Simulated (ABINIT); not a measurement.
Convergence study of the plane-wave cutoff for BP (R3m, 2 atoms in the cell)

```xyz
2
Lattice="0.0000 2.2814 2.2814 2.2814 0.0000 2.2814 2.2814 2.2814 0.0000" Properties=species:S:1:pos:R:3 pbc="T T T"
B      0.0289     0.0289     0.0289
P      1.1407     1.1407     1.1407
```

Level of theory: PBE, PAW (JTH v2.0 PBE PAW) (plane waves; ABINIT 10.0.3).

Base settings: pseudos = [B.GGA_PBE-JTH.xml, P.GGA_PBE-JTH.xml]; ecut = 571 eV; pawecutdg = 1143 eV; pawxcdev = 0; ixc = 11; occopt = 3; tsmear = 0.05 eV; ngkpt = 3 3 3; nshiftk = 1; shiftk = 0 0 0.

Moved along: pawecutdg.

The second cell is the first with its lattice scaled by 0.98.

The mesh stays at the base's, so the ladder's end is converged at best in this setting alone.

Only quantities that move along the ladder and can be compared are tabulated; the gap is left out on so coarse a mesh.

The count of work is k-points × plane waves × bands × iterations; it is no time. 

The starting cell has typed, rounded lattice constants, without a prior relaxation at this level. Its lattice was rescaled by up to half a per cent. One atom was moved a little off its site on purpose. In the base run, forces exceed 1 eV/Å.

```csv
ecut,free energy less the last step's (meV/atom),energy of the compressed cell less the first (meV/atom),pressure (GPa),largest difference of a force vector from the last step's (eV/Å),count of work / last
199 eV,131.88,38.95,-0.44,0.041,0.052
229 eV,87.57,35.90,0.99,0.019,0.072
259 eV,60.72,35.95,1.71,0.005,0.089
272 eV,52.28,35.30,1.88,0.001,0.088
327 eV,31.16,36.93,2.24,0.003,0.12
354 eV,25.39,35.41,2.23,0.003,0.15
408 eV,15.81,35.36,2.13,0.001,0.17
463 eV,9.92,33.83,2.07,0.002,0.20
517 eV,5.57,33.29,2.09,0.003,0.22
571 eV,3.05,33.19,2.13,0.002,0.28
626 eV,1.85,33.00,2.17,0.001,0.29
680 eV,1.28,32.93,2.19,0.000,0.36
762 eV,0.76,32.94,2.21,0.000,0.42
871 eV,0.45,32.91,2.22,0.000,0.48
1007 eV,0.25,32.90,2.22,0.000,0.64
1143 eV,0.13,32.90,2.22,0.000,0.77
1361 eV,0.00,32.89,2.23,0.000,1.0
```

Coarsest ecut that holds the energy of the compressed cell less the first within 0.2 meV/atom of the last step, with all finer ones: 626 eV, at 0.29 of the last step's count of work; the step before is off by 0.30 meV/atom.

Coarsest ecut that holds the forces within 0.01 eV/Å of the last step, with all finer ones: 259 eV, at 0.089 of the last step's count of work; the step before is off by 0.019 eV/Å.

Coarsest ecut that holds the free energy within 5 meV/atom of the last step, with all finer ones: 571 eV, at 0.28 of the last step's count of work; the step before is off by 5.6 meV/atom.

The energy difference between the two cells stays within 1 meV/atom of the last step's from 463 eV on, the total only from 762 eV on: much of the error is common to both cells and cancels.

Two neighbours can agree and both be off: 229 eV and 259 eV differ by 0.05 meV/atom in the energy of the compressed cell less the first, yet lie about 3.1 meV/atom from the last step.

At the lowest cutoff the pressure lies 2.7 GPa under the last step's, the usual sign of Pulay stress in an incomplete plane-wave basis.
